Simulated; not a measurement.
## PbTiO3 under a change: Ti on a Pb site (antisite), symmetric start

Base system: a 20-atom supercell of PbTiO3 (space group P4mm, No. 99; a = 3.8390 Å, c = 4.7815 Å) at its relaxed geometry.

Modification: one Pb atom is replaced by Ti, atoms relaxed at fixed cell.

Calculations: PBE/PAW, without spin-orbit coupling. k-mesh 5×5×5 (Γ-centred); smearing 0.01 eV (Fermi–Dirac).

The gap of the supercell goes from 1.97 eV to zero and the total moment of the cell comes out as 1.3 μB. The energy gained by relaxation comes out as 1.94 eV and the largest displacement of a host atom from its site in the perfect cell amounts to 0.08 Å. The shift of the substituted atom off its lattice site amounts to 0.94 Å.

Final structure:

```
Ti5Pb3O12
1.0
    3.83904    -3.83904    -4.78148
   -3.83904     3.83904    -4.78148
    3.83904     3.83904     4.78148
Ti Pb O
5 3 12
Direct
  0.51670   0.51670   0.51025
  0.00645   0.00645   0.48975
  0.00645   0.51670   0.00000
  0.51670   0.00645   0.00000
  0.38619   0.38619   0.00000
  0.98629   0.98629   0.00000
  0.99279   0.49279   0.50000
  0.49279   0.99279   0.50000
  0.32871   0.32871   0.49844
  0.83027   0.83027   0.50156
  0.83027   0.32871   0.00000
  0.32871   0.83027   0.00000
  0.56465   0.32228   0.24238
  0.07371   0.81914   0.25458
  0.07990   0.32228   0.75762
  0.56456   0.81914   0.74542
  0.32228   0.56465   0.24238
  0.81914   0.07371   0.25458
  0.81914   0.56456   0.74542
  0.32228   0.07990   0.75762
```

The magnetic state is the one reached from the starting moments; the real material's order can differ, and small cells can't hold many antiferromagnetic ones. The cell is small, so the values are those of an ordered compound at a high defect concentration; dilute-limit values will differ. A case with no gap was solved on a k-mesh chosen for an insulator, which is coarse for it. The defect started on the symmetric site and kept its symmetry, so it may sit on a saddle. With Pb present, leaving out spin-orbit coupling can change the band edges. No Hubbard U is applied, and correlation can decide whether such a compound is a metal. Spin-polarised in the final run: Ti on a Pb site (antisite); the other runs are not. The defect cell is spin-polarised and ends with 1.3 μB, a fractional moment that hangs on the mesh and smearing.
